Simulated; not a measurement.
The parent structure is AlNi in the CsCl type structure (space group Pm-3m, No. 221; a = 2.8935 Å; relaxed with 0.1 eV smearing). Axes: x, y, z lie along the cube axes.

Structures relaxed with PBE (PAW; 420 eV plane waves; no spin-orbit coupling).

Base:

Simulated powder pattern, Mo Kα, λ = 0.71073 Å (kinematic, ideal powder, no thermal factors, no anomalous dispersion; the 14 strongest lines at most, above 2 %, up to 2θ = 40°):

| 2θ (°) | I/Imax (%) | hkl |
|---|---|---|
| 14.11 | 22 | (100) |
| 20.00 | 100 | (110) |
| 24.56 | 6.0 | (111) |
| 28.44 | 17 | (200) |
| 31.88 | 7.2 | (210) |
| 35.02 | 33 | (211) |

Now apply this change: strain tensor (xx, yy, zz, yz, xz, xy) = (−0.89, +0.33, −1.27, +0.46, +0.95, +2.24) %; the atoms relax in the strained cell.

Q: Predict the new powder pattern.

A: 
Simulated powder pattern, Mo Kα, λ = 0.71073 Å (kinematic, ideal powder, no thermal factors, no anomalous dispersion; the 18 strongest lines at most, above 2 %, up to 2θ = 40°):

```json
[
 {"2θ (°)": "14.07", "d (Å)": "2.901", "I/Imax (%)": "42", "hkl": "(010)"},
 {"2θ (°)": "14.25", "d (Å)": "2.865", "I/Imax (%)": "41", "hkl": "(100)"},
 {"2θ (°)": "14.29", "d (Å)": "2.856", "I/Imax (%)": "40", "hkl": "(001)"},
 {"2θ (°)": "19.62", "d (Å)": "2.086", "I/Imax (%)": "100", "hkl": "(110)"},
 {"2θ (°)": "20.02", "d (Å)": "2.044", "I/Imax (%)": "94", "hkl": "(011)"},
 {"2θ (°)": "20.04", "d (Å)": "2.042", "I/Imax (%)": "94", "hkl": "(101)"},
 {"2θ (°)": "20.20", "d (Å)": "2.027", "I/Imax (%)": "92", "hkl": "(0 1 -1)"},
 {"2θ (°)": "20.43", "d (Å)": "2.004", "I/Imax (%)": "89", "hkl": "(1 0 -1)"},
 {"2θ (°)": "20.53", "d (Å)": "1.994", "I/Imax (%)": "88", "hkl": "(1 -1 0)"},
 {"2θ (°)": "28.37", "d (Å)": "1.450", "I/Imax (%)": "32", "hkl": "(020)"},
 {"2θ (°)": "28.72", "d (Å)": "1.433", "I/Imax (%)": "31", "hkl": "(200)"},
 {"2θ (°)": "28.82", "d (Å)": "1.428", "I/Imax (%)": "31", "hkl": "(002)"},
 {"2θ (°)": "34.32", "d (Å)": "1.204", "I/Imax (%)": "17", "hkl": "(121)"},
 {"2θ (°)": "34.49", "d (Å)": "1.199", "I/Imax (%)": "17", "hkl": "(211)"},
 {"2θ (°)": "34.77", "d (Å)": "1.189", "I/Imax (%)": "32", "hkl": "(112)"},
 {"2θ (°)": "35.06", "d (Å)": "1.180", "I/Imax (%)": "16", "hkl": "(2 1 -1)"},
 {"2θ (°)": "35.44", "d (Å)": "1.168", "I/Imax (%)": "15", "hkl": "(1 1 -2)"},
 {"2θ (°)": "35.52", "d (Å)": "1.165", "I/Imax (%)": "15", "hkl": "(1 -1 2)"}
]
```

The indices refer to the base's conventional cell; one index is shown for lines that coincide. The space group is now P-1 (No. 2).

Relaxations can't break the symmetry they start with, and stability was not tested. No spin polarisation for AlNi.
